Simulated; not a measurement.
Cell and atoms of amorphous silicon nitride (Si36N48):

```yaml
crystal:
  lattice:
    - [9.83974, 0.00000, 0.00000]
    - [0.00000, 9.83974, 0.00000]
    - [0.00000, 0.00000, 9.83974]
  atoms:
    - { symbol: Si, position: [0.90913, 0.12209, 0.59759] }
    - { symbol: Si, position: [0.44071, 0.61006, 0.53380] }
    - { symbol: Si, position: [0.02712, 0.20597, 0.02661] }
    - { symbol: Si, position: [0.36655, 0.87156, 0.18061] }
    - { symbol: Si, position: [0.80115, 0.70755, 0.95689] }
    - { symbol: Si, position: [0.09781, 0.24169, 0.28145] }
    - { symbol: Si, position: [0.85239, 0.43720, 0.94208] }
    - { symbol: Si, position: [0.11576, 0.42591, 0.81294] }
    - { symbol: Si, position: [0.40206, 0.35451, 0.71259] }
    - { symbol: Si, position: [0.48044, 0.13769, 0.91108] }
    - { symbol: Si, position: [0.71335, 0.03221, 0.45688] }
    - { symbol: Si, position: [0.10803, 0.95194, 0.33038] }
    - { symbol: Si, position: [0.04832, 0.92441, 0.07957] }
    - { symbol: Si, position: [0.69613, 0.30120, 0.78888] }
    - { symbol: Si, position: [0.29870, 0.09667, 0.09845] }
    - { symbol: Si, position: [0.80699, 0.25487, 0.28442] }
    - { symbol: Si, position: [0.73496, 0.64479, 0.48054] }
    - { symbol: Si, position: [0.41205, 0.62674, 0.12025] }
    - { symbol: Si, position: [0.24714, 0.84896, 0.59797] }
    - { symbol: Si, position: [0.88758, 0.42268, 0.63461] }
    - { symbol: Si, position: [0.18127, 0.41972, 0.51874] }
    - { symbol: Si, position: [0.63103, 0.59727, 0.74874] }
    - { symbol: Si, position: [0.30085, 0.36801, 0.01612] }
    - { symbol: Si, position: [0.75773, 0.85717, 0.70770] }
    - { symbol: Si, position: [0.66623, 0.54965, 0.27394] }
    - { symbol: Si, position: [0.08440, 0.60959, 0.06001] }
    - { symbol: Si, position: [0.95125, 0.50911, 0.34007] }
    - { symbol: Si, position: [0.49059, 0.93924, 0.63060] }
    - { symbol: Si, position: [0.22158, 0.14031, 0.55775] }
    - { symbol: Si, position: [0.79625, 0.85006, 0.22508] }
    - { symbol: Si, position: [0.05138, 0.74739, 0.83684] }
    - { symbol: Si, position: [0.59181, 0.85806, 0.95690] }
    - { symbol: Si, position: [0.16901, 0.02415, 0.80259] }
    - { symbol: Si, position: [0.20466, 0.67353, 0.35438] }
    - { symbol: Si, position: [0.59538, 0.34509, 0.09483] }
    - { symbol: Si, position: [0.59209, 0.06833, 0.18352] }
    - { symbol: N, position: [0.77082, 0.47590, 0.76634] }
    - { symbol: N, position: [0.27519, 0.36015, 0.84086] }
    - { symbol: N, position: [0.45027, 0.79004, 0.04893] }
    - { symbol: N, position: [0.19350, 0.24436, 0.11504] }
    - { symbol: N, position: [0.55912, 0.03893, 0.51715] }
    - { symbol: N, position: [0.95192, 0.21343, 0.18512] }
    - { symbol: N, position: [0.15377, 0.11324, 0.39036] }
    - { symbol: N, position: [0.59831, 0.91885, 0.77794] }
    - { symbol: N, position: [0.82762, 0.96475, 0.58711] }
    - { symbol: N, position: [0.87538, 0.53809, 0.50283] }
    - { symbol: N, position: [0.07654, 0.77617, 0.00868] }
    - { symbol: N, position: [0.83585, 0.16540, 0.43358] }
    - { symbol: N, position: [0.20140, 0.95596, 0.16696] }
    - { symbol: N, position: [0.89060, 0.57613, 0.03314] }
    - { symbol: N, position: [0.63730, 0.67514, 0.90032] }
    - { symbol: N, position: [0.55450, 0.51377, 0.14538] }
    - { symbol: N, position: [0.07599, 0.37923, 0.38162] }
    - { symbol: N, position: [0.48524, 0.51169, 0.68210] }
    - { symbol: N, position: [0.07943, 0.11607, 0.66220] }
    - { symbol: N, position: [0.44688, 0.27370, 0.03573] }
    - { symbol: N, position: [0.15335, 0.85173, 0.74653] }
    - { symbol: N, position: [0.27243, 0.52773, 0.07602] }
    - { symbol: N, position: [0.27218, 0.56401, 0.47860] }
    - { symbol: N, position: [0.75122, 0.83503, 0.05929] }
    - { symbol: N, position: [0.88034, 0.78272, 0.81407] }
    - { symbol: N, position: [0.82699, 0.25548, 0.68198] }
    - { symbol: N, position: [0.15926, 0.82650, 0.44171] }
    - { symbol: N, position: [0.59009, 0.03913, 0.00656] }
    - { symbol: N, position: [0.00044, 0.34161, 0.92225] }
    - { symbol: N, position: [0.52962, 0.24364, 0.77177] }
    - { symbol: N, position: [0.69308, 0.97174, 0.28874] }
    - { symbol: N, position: [0.40795, 0.77816, 0.58709] }
    - { symbol: N, position: [0.68828, 0.71504, 0.62723] }
    - { symbol: N, position: [0.04251, 0.04864, 0.95146] }
    - { symbol: N, position: [0.76885, 0.69779, 0.31304] }
    - { symbol: N, position: [0.30234, 0.29957, 0.56949] }
    - { symbol: N, position: [0.58068, 0.56715, 0.42863] }
    - { symbol: N, position: [0.71703, 0.32914, 0.96617] }
    - { symbol: N, position: [0.42140, 0.03697, 0.21380] }
    - { symbol: N, position: [0.06235, 0.42067, 0.64959] }
    - { symbol: N, position: [0.64503, 0.23198, 0.22041] }
    - { symbol: N, position: [0.31289, 0.06961, 0.91670] }
    - { symbol: N, position: [0.06879, 0.61348, 0.25237] }
    - { symbol: N, position: [0.10052, 0.58439, 0.86818] }
    - { symbol: N, position: [0.34607, 0.71843, 0.26181] }
    - { symbol: N, position: [0.31485, 0.01291, 0.63754] }
    - { symbol: N, position: [0.80583, 0.43216, 0.26999] }
    - { symbol: N, position: [0.96393, 0.91327, 0.23521] }
```

All values below come from PBE, scalar-relativistic without spin-orbit coupling (plane waves to 420 eV, PAW). Neutral PBE cell, which sets geometry, pressure and energy: sampling: a 2×2×2 Γ-centred mesh; Fermi-Dirac width 0.02 eV; no spin polarisation.

Preparation: random packing, a CHGNet melt and quench, and a DFT relaxation. N atoms were pushed apart under 1.9 Å during the dynamics, to hinder bonds among them. It is the lowest in DFT energy of 2 quenches. It is a model cell: composition and starting density were chosen by hand, and all elements were melted together. No dispersion term was used. Its density started from a set value of 2.98 and ended at 2.93 g/cm³. Cooling (nominally 300 K/ps over its main leg) ran many orders faster than in experiment, which tends to leave more defects and strain. One small periodic cell is one sample of the glass; other quenches scatter about these values. The volume was free in the relaxation, at fixed shape.

Question: Give the pressure, the energy against reference phases and the spacing of the highest filled and lowest empty levels.

Answer: 
The pressure on a 2×2×2 Γ-centred mesh is 0.14 GPa, the largest force and stress component on that mesh (the relaxation ran on the zone centre alone) is 0.07 eV/Å and 3.6 GPa and the energy relative to beta Si3N4 (lowest mix at this level among the phases computed, not always the ambient ones) comes out as 0.301 eV/atom. The level gap on a 2×2×2 Γ-centred mesh (PBE) is 2.31 eV. The level gap at the zone centre (PBE) is 2.36 eV and the distance between the nearest levels spread over more than a fifth of the atoms or a third of the atoms of their main element (six at least) (PBE, zone centre) is 3.18 eV.

Question: At PBE and the zone centre, how localised are the states just below and above the Fermi level (participation number: the atoms over which a state spreads)?

Answer: The highest filled state is spread over 2.7 atoms' worth, largest on N41, with weights by element (charge in smoothed Voronoi cells) N 0.88, Si 0.12. The lowest empty state is spread over 35.5 atoms' worth, largest on Si26, with weights by element (charge in smoothed Voronoi cells) N 0.52, Si 0.48.

At PBE the levels at the filled edge of the gap are localised (band-tail or defect states), and the nearest spread-out levels lie 3.2 eV apart at the zone centre.

Cut-offs for bonds: Si-Si 2.60 Å, Si-N 2.24 Å, N-N 1.70 Å. Two cations that share two anions don't count as bonded, nor two that share one unless they lie closer than Si-Si 2.38 Å.

Added carriers, by PBE, scalar-relativistic without spin-orbit coupling on the zone centre alone. Charged cells keep the cell fixed and stand in a uniform background, with no image correction, at a width of 0.01 eV; where the count is odd the moment is locked at 1 μB, unless the neutral cell bore moments. Each starts from the undistorted neutral geometry alone. PBE's self-interaction favours spread-out carriers, so it can miss traps that a hybrid finds.

Question: What happens at PBE when the cell takes an extra electron and the atoms relax?

Answer: Relaxation lowers the charged cell by 0.22 eV. The largest moves are Si26 0.15 Å, N58 0.12 Å, N65 0.12 Å, N79 0.11 Å. The level that holds the added charge spreads over 8.0 atoms' worth, most on Si26 (weight 0.32): a partly localised carrier. No bond crosses its cut-off with a change of over 0.15 Å. Made neutral again at that geometry, the cell lies +0.61 eV from the neutral start.

Question: What happens at PBE when the cell takes a hole and the atoms relax?

Answer: Relaxation lowers the charged cell by 0.32 eV. The largest moves are N41 0.19 Å, N82 0.13 Å, Si11 0.12 Å, Si33 0.09 Å. The level that was emptied spreads over 3.0 atoms' worth, most on N41 (weight 0.56): a localised (trapped) carrier, which neighbours of that atom can share. Bonds broken: Si33-N82. Made neutral again at that geometry, the cell lies +0.54 eV from the neutral start.

A PBE run started with 1 μB on atoms that lack a bond or may hold spare charge lost its moments; other starts weren't tried.
